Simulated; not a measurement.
Consider a periodic stack without vacuum, wurtzite AlN (1 0 0) on kappa Ga2O3 (0 1 0) (film strained to the substrate, started from cuts of the bulks and a machine-learned relaxation; slabs Ga32O48 and Al30N30, both stoichiometric): substrate slab Ga32O48, film Al30N30, surface cells [[0, 1], [-1, 0]] and [[3, 0], [0, 1]], film strained by +0.3 and +2.0 %, outermost planes GaO/GaO and AlN/AlN as cut, which need not be the usual terminations. Its start:

```yaml
crystal:
  lattice:
    - [9.41588, 0.00000, 0.00008]
    - [0.00000, 5.11790, 0.00020]
    - [3.13889, 0.00133, 33.02534]
  atoms:
    - { symbol: Ga, position: [0.93028, 0.13481, 0.20381] }
    - { symbol: Ga, position: [0.96028, 0.62684, 0.09124] }
    - { symbol: Ga, position: [0.96629, 0.18574, 0.04127] }
    - { symbol: Ga, position: [0.90161, 0.64377, 0.25444] }
    - { symbol: O, position: [0.78619, 0.98946, 0.25650] }
    - { symbol: O, position: [0.87882, 0.51144, 0.04521] }
    - { symbol: O, position: [0.78766, 0.43648, 0.21576] }
    - { symbol: O, position: [0.86828, 0.96099, 0.07906] }
    - { symbol: O, position: [0.80169, 0.97569, 0.16894] }
    - { symbol: O, position: [0.81110, 0.47520, 0.12699] }
    - { symbol: Ga, position: [0.76189, 0.13017, 0.11962] }
    - { symbol: Ga, position: [0.73202, 0.64085, 0.17310] }
    - { symbol: Ga, position: [0.62232, 0.25216, 0.24967] }
    - { symbol: Ga, position: [0.72446, 0.64070, 0.01644] }
    - { symbol: O, position: [0.64761, 0.99135, 0.01017] }
    - { symbol: O, position: [0.53829, 0.59712, 0.25723] }
    - { symbol: O, position: [0.56997, 0.07184, 0.12076] }
    - { symbol: O, position: [0.53625, 0.60347, 0.16784] }
    - { symbol: O, position: [0.51283, 0.10008, 0.20984] }
    - { symbol: O, position: [0.56474, 0.55262, 0.05798] }
    - { symbol: Ga, position: [0.42722, 0.29222, 0.06085] }
    - { symbol: Ga, position: [0.42708, 0.76560, 0.22029] }
    - { symbol: Ga, position: [0.44306, 0.25416, 0.16195] }
    - { symbol: Ga, position: [0.45104, 0.76486, 0.11255] }
    - { symbol: O, position: [0.34982, 0.42325, 0.11639] }
    - { symbol: O, position: [0.30911, 0.94915, 0.15479] }
    - { symbol: O, position: [0.37031, 0.93656, 0.06990] }
    - { symbol: O, position: [0.29128, 0.48765, 0.20554] }
    - { symbol: O, position: [0.35529, 0.20844, 0.01060] }
    - { symbol: O, position: [0.27265, 0.93821, 0.25600] }
    - { symbol: Ga, position: [0.21588, 0.28266, 0.25037] }
    - { symbol: Ga, position: [0.44259, 0.87266, 0.00917] }
    - { symbol: Ga, position: [0.16918, 0.12817, 0.11962] }
    - { symbol: Ga, position: [0.14554, 0.64400, 0.17201] }
    - { symbol: O, position: [0.06854, 0.30126, 0.16560] }
    - { symbol: O, position: [0.08781, 0.78793, 0.12322] }
    - { symbol: O, position: [0.01459, 0.30553, 0.25312] }
    - { symbol: O, position: [0.93629, 0.06656, 0.99094] }
    - { symbol: O, position: [0.09831, 0.31269, 0.07650] }
    - { symbol: O, position: [0.02341, 0.80720, 0.21253] }
    - { symbol: Ga, position: [0.83606, 0.12656, 0.46391] }
    - { symbol: Ga, position: [0.88106, 0.63470, 0.35139] }
    - { symbol: Ga, position: [0.88621, 0.14372, 0.30075] }
    - { symbol: Ga, position: [0.80882, 0.68556, 0.51389] }
    - { symbol: O, position: [0.72390, 0.01116, 0.50993] }
    - { symbol: O, position: [0.77209, 0.48938, 0.29869] }
    - { symbol: O, position: [0.73598, 0.46073, 0.47613] }
    - { symbol: O, position: [0.74644, 0.93638, 0.33943] }
    - { symbol: O, position: [0.71069, 0.97496, 0.42817] }
    - { symbol: O, position: [0.72917, 0.47557, 0.38625] }
    - { symbol: Ga, position: [0.66230, 0.14071, 0.38208] }
    - { symbol: Ga, position: [0.65656, 0.62994, 0.43558] }
    - { symbol: Ga, position: [0.55036, 0.14085, 0.53865] }
    - { symbol: Ga, position: [0.60364, 0.75210, 0.30556] }
    - { symbol: O, position: [0.52470, 0.09708, 0.29799] }
    - { symbol: O, position: [0.46927, 0.49151, 0.54497] }
    - { symbol: O, position: [0.46306, 0.10329, 0.38735] }
    - { symbol: O, position: [0.46539, 0.57157, 0.43449] }
    - { symbol: O, position: [0.41837, 0.05264, 0.49711] }
    - { symbol: O, position: [0.46762, 0.59999, 0.34540] }
    - { symbol: Ga, position: [0.38888, 0.26547, 0.33495] }
    - { symbol: Ga, position: [0.28256, 0.79229, 0.49440] }
    - { symbol: Ga, position: [0.34096, 0.26469, 0.44279] }
    - { symbol: Ga, position: [0.36598, 0.75400, 0.39331] }
    - { symbol: O, position: [0.22727, 0.44916, 0.40048] }
    - { symbol: O, position: [0.24236, 0.92327, 0.43884] }
    - { symbol: O, position: [0.24318, 0.98765, 0.34968] }
    - { symbol: O, position: [0.23157, 0.43670, 0.48539] }
    - { symbol: O, position: [0.25828, 0.43820, 0.29922] }
    - { symbol: O, position: [0.17736, 0.70905, 0.54471] }
    - { symbol: Ga, position: [0.26346, 0.37314, 0.54617] }
    - { symbol: Ga, position: [0.19771, 0.78260, 0.30485] }
    - { symbol: Ga, position: [0.07512, 0.14375, 0.38318] }
    - { symbol: Ga, position: [0.06394, 0.62787, 0.43558] }
    - { symbol: O, position: [0.98490, 0.28771, 0.43196] }
    - { symbol: O, position: [0.99384, 0.80104, 0.38961] }
    - { symbol: O, position: [0.74531, 0.56662, 0.56423] }
    - { symbol: O, position: [0.99826, 0.80545, 0.30208] }
    - { symbol: O, position: [0.98002, 0.30712, 0.34267] }
    - { symbol: O, position: [0.96432, 0.81248, 0.47868] }
    - { symbol: Al, position: [0.80553, 0.81321, 0.59808] }
    - { symbol: Al, position: [0.13077, 0.88133, 0.59075] }
    - { symbol: Al, position: [0.54784, 0.65617, 0.58535] }
    - { symbol: Al, position: [0.87806, 0.23398, 0.63964] }
    - { symbol: Al, position: [0.20286, 0.27025, 0.64072] }
    - { symbol: Al, position: [0.53230, 0.19188, 0.63976] }
    - { symbol: N, position: [0.94867, 0.03937, 0.59231] }
    - { symbol: N, position: [0.25785, 0.15140, 0.58842] }
    - { symbol: N, position: [0.59135, 0.00766, 0.58952] }
    - { symbol: N, position: [0.85006, 0.60172, 0.64302] }
    - { symbol: N, position: [0.18180, 0.64511, 0.63796] }
    - { symbol: N, position: [0.52253, 0.57027, 0.64014] }
    - { symbol: Al, position: [0.67657, 0.70644, 0.67103] }
    - { symbol: Al, position: [0.01082, 0.74566, 0.66924] }
    - { symbol: Al, position: [0.34413, 0.73564, 0.66610] }
    - { symbol: Al, position: [0.66807, 0.21956, 0.72254] }
    - { symbol: Al, position: [0.00147, 0.23626, 0.72404] }
    - { symbol: Al, position: [0.33507, 0.22981, 0.72267] }
    - { symbol: N, position: [0.69302, 0.08814, 0.66723] }
    - { symbol: N, position: [0.02806, 0.12683, 0.66998] }
    - { symbol: N, position: [0.35483, 0.10879, 0.66833] }
    - { symbol: N, position: [0.66350, 0.59804, 0.72458] }
    - { symbol: N, position: [0.99814, 0.61448, 0.72347] }
    - { symbol: N, position: [0.33157, 0.60959, 0.72133] }
    - { symbol: Al, position: [0.48799, 0.72752, 0.75015] }
    - { symbol: Al, position: [0.82326, 0.72783, 0.75102] }
    - { symbol: Al, position: [0.15736, 0.73347, 0.74994] }
    - { symbol: Al, position: [0.47246, 0.23218, 0.80501] }
    - { symbol: Al, position: [0.80203, 0.22595, 0.80497] }
    - { symbol: Al, position: [0.13961, 0.23070, 0.80462] }
    - { symbol: N, position: [0.49173, 0.10564, 0.75016] }
    - { symbol: N, position: [0.82387, 0.10598, 0.75039] }
    - { symbol: N, position: [0.15947, 0.11118, 0.75046] }
    - { symbol: N, position: [0.47350, 0.61025, 0.80450] }
    - { symbol: N, position: [0.80617, 0.60382, 0.80553] }
    - { symbol: N, position: [0.14088, 0.60880, 0.80467] }
    - { symbol: Al, position: [0.29925, 0.73713, 0.83139] }
    - { symbol: Al, position: [0.63073, 0.72846, 0.83253] }
    - { symbol: Al, position: [0.96553, 0.72016, 0.83251] }
    - { symbol: Al, position: [0.27228, 0.24596, 0.88613] }
    - { symbol: Al, position: [0.60289, 0.23500, 0.88910] }
    - { symbol: Al, position: [0.93875, 0.20658, 0.88410] }
    - { symbol: N, position: [0.29602, 0.11510, 0.83198] }
    - { symbol: N, position: [0.62686, 0.10821, 0.83383] }
    - { symbol: N, position: [0.96129, 0.09881, 0.83050] }
    - { symbol: N, position: [0.28989, 0.62704, 0.88541] }
    - { symbol: N, position: [0.61492, 0.60817, 0.88689] }
    - { symbol: N, position: [0.95318, 0.58839, 0.88786] }
    - { symbol: Al, position: [0.11946, 0.73417, 0.91563] }
    - { symbol: Al, position: [0.44496, 0.76990, 0.91466] }
    - { symbol: Al, position: [0.77386, 0.69167, 0.91529] }
    - { symbol: Al, position: [0.01902, 0.31330, 0.95710] }
    - { symbol: Al, position: [0.33954, 0.38092, 0.96458] }
    - { symbol: Al, position: [0.75290, 0.15604, 0.96977] }
    - { symbol: N, position: [0.09358, 0.10191, 0.91215] }
    - { symbol: N, position: [0.42214, 0.14476, 0.91743] }
    - { symbol: N, position: [0.76412, 0.07004, 0.91497] }
    - { symbol: N, position: [0.15847, 0.53906, 0.96295] }
    - { symbol: N, position: [0.46521, 0.65076, 0.96692] }
    - { symbol: N, position: [0.79952, 0.50743, 0.96555] }
```

The start was prepared with a machine-learned potential and four earlier steps of this relaxation, and the result is one local minimum, with the in-plane cell held and forces under 0.04 eV/Å; the film can end far from its bulk form.

All values below come from PBE (plane waves to 420 eV, PAW). Spin–orbit coupling is left out; the runs are not spin-polarised; PBE gaps are too small against experiment. Its k-point mesh 3×5×1, Fermi–Dirac width 0.05 eV.

Q: Predict the relaxed interface.

A: 
* **interface area**: 48.2 Å²
* **period**: 32.83 Å
* **heights between the nearest atoms of the two slabs at the two interfaces**: 0.63 and 0.63 Å
* **Al–O contacts across the interfaces within 1.22 times the sum of covalent radii**: 8, mean 1.84 Å
* **Al–Ga contacts across the interfaces within 1.22 times the sum of covalent radii**: 4, mean 2.91 Å
* **Ga–N contacts across the interfaces within 1.22 times the sum of covalent radii**: 4, mean 1.85 Å
